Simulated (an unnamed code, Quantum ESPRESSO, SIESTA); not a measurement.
## InOF2 (C2, 4 atoms in the cell) computed with different codes at matched settings

Self-consistent single point of the non-magnetic state, without starting moments. The cell has an odd number of electrons (33 in the valence), so a magnetic state may lie lower; none was tried here.

```xyz
4
Lattice="3.1997 -2.6403 0.0000 3.1997 2.6403 0.0000 -0.5616 0.0000 3.9787" Properties=species:S:1:pos:R:3 pbc="T T T"
In     3.1997    -2.6095     0.0000
O      2.9189     1.8628     1.9894
F      1.8924    -0.9705     0.4943
F      3.9455    -0.9705     3.4845
```

Shared settings, as the unnamed code writes them: kpoints.mp_grid.grid = 4 4 4; magnetization.spin_orbit = true; scf.occupations.method = fermi_dirac; scf.occupations.width = 0.02 eV. Potentials and cutoffs stand in the table.

| code | model | pressure (GPa) | largest force (eV/Å) | cutoff |
|---|---|---|---|---|
| Quantum ESPRESSO | PBEsol, spin-orbit coupling, PseudoDojo fully relativistic norm-conserving (PBESOL) pseudopotentials | -7.06 | 0.707 | 85 Ry |
| SIESTA | GGA PBEsol with spin-orbit coupling, numerical atomic orbitals TZP, PseudoDojo PBEsol fully relativistic norm-conserving potentials (rewritten from UPF to PSML) | – | 0.630 | grid 300 Ry |
| unnamed code | PBEsol with spin-orbit coupling, PAW files made with PBE | -7.75 | 0.726 | default |

Size of the force on each atom (eV/Å): Sizes of forces hide their directions.

```tsv
code	In1	O2	F3	F4
Quantum ESPRESSO	0.346	0.707	0.277	0.277
SIESTA	0.328	0.630	0.233	0.233
unnamed code	0.339	0.726	0.298	0.298
```

A dash marks a value that a program does not give, or that is left out as unsure.

The spread over the programs that give each value: pressure within 0.69 GPa; largest force within 0.096 eV/Å.

SIESTA uses small atom-centred bases, whose incompleteness enters pressures, forces and empty levels differently from a plane-wave cutoff. The unnamed code's pressure is given at a fixed set of plane waves, as the other plane-wave codes print theirs; with its correction for the finite basis it is -7.40 GPa (the shift of 0.35 GPa shows how far the cutoff is from converged). In the force vectors, SIESTA (by 0.086) lies more than 0.08 eV/Å from the median of the plane-wave programs.

The shared mesh is coarse (it stands for a supercell whose shortest vector is 16 Å), so the values are not converged in it.

The starting cell comes from a database of computed structures (which also holds hypothetical and non-ambient phases and stackings), without a prior relaxation at this level. Its lattice was rescaled by a random factor within 2.5 % of one.

Keys are those of the unnamed code.
